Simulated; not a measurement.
Base system: TaC in the rock salt structure (space group Fm-3m, No. 225; a = 4.463 Å; relaxed with 0.1 eV smearing). Axes: x, y, z lie along the cube axes.

Computed with r2SCAN (PAW, spin-orbit coupling left out), earlier PAW set.

Strains are applied to the cell and any free atomic positions relax; under biaxial strain the out-of-plane vector relaxes too; under stress the whole cell relaxes.

One change was made to it. Results:

```csv
quantity,base,after
energy relative to the base (free energy F),0 meV/atom,+1.3 meV/atom
shortest interatomic distance,2.231 Å,2.229 Å
```

### Question
Which of these changes matches the shifts?
A) biaxial strain +4.61 %, plane normal [111], relaxed out of plane
B) uniaxial stress, 5 GPa tension along z
C) tensor shear ε_xy = −2.13 %
D) biaxial strain −3.51 %, plane normal [001], relaxed out of plane
E) isotropic strain +5.07 %

### Answer
B, uniaxial stress, 5 GPa tension along z. For comparison, the energy relative to the base in the other runs: tensor shear ε_xy = −2.13 % gives +12 meV/atom; biaxial strain +4.61 %, plane normal [111], relaxed out of plane gives +88 meV/atom; isotropic strain +5.07 % gives +0.232 eV/atom; biaxial strain −3.51 %, plane normal [001], relaxed out of plane gives +81 meV/atom.

Beyond what the load breaks, stability against distortions was not tested. All final runs are without spin polarisation. An odd electron count without spin: TaC.
